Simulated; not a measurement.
# PbTiO3: strain tensor (xx, yy, zz, yz, xz, xy) = (+0.41, −1.30, −0.29, +0.48, −1.05, +0.94) %

Base system: PbTiO3 in the cubic perovskite structure (space group Pm-3m, No. 221; a = 3.966 Å). Axes: x, y, z lie along the cube axes.

The change: strain tensor (xx, yy, zz, yz, xz, xy) = (+0.41, −1.30, −0.29, +0.48, −1.05, +0.94) %, atoms relaxed at fixed cell.

Method: PBE (PAW, no spin-orbit coupling). Γ-centred 8×8×8 mesh, Fermi–Dirac width 0.05 eV.

```csv
quantity,base,changed,shift
volume per atom,12.48 Å³,12.33 Å³,-0.15 Å³
space group,Pm-3m (No. 221),P-1 (No. 2),–
shortest interatomic distance,1.983 Å,1.958 Å,-0.0257 Å
energy relative to the base (free energy F),0 meV/atom,+5.4 meV/atom,+5.4 meV/atom
"pressure (mean of the normal stresses, compression positive)",0.01 GPa,2.25 GPa,+2.24 GPa
band gap,1.66 eV,1.56 eV,-0.091 eV
gap character,–,direct at Y,–
electron mass,–,"0.69 mₑ along x, 0.85 mₑ along y, 0.62 mₑ along z (at Γ)",–
"valley order (the lowest conduction-band minima on the path, energy above the VBM, named in the base's zone)",Γ 1.66 eV,Γ 1.56 eV; X along [010] 1.56 eV; X along [001] 1.57 eV; X along [100] 1.59 eV,–
"stress (xx, yy, zz, yz, xz, xy; compression positive)",–,"(0.87, 3.86, 2.01, -0.96, 2.07, -1.88) GPa",–
```

Spin-orbit coupling, missing from the scalar runs, can matter with Pb. Effective masses come from finite differences of ±0.01 Å⁻¹. Stability against distortions was not tested. The final runs are not spin-polarised. Many cubic perovskites are stable only at high temperature; tilts and polar distortions were not tested. This is not the structure that PbTiO3 has at room temperature and ambient pressure. k-point labels follow each cell's own Brillouin zone.
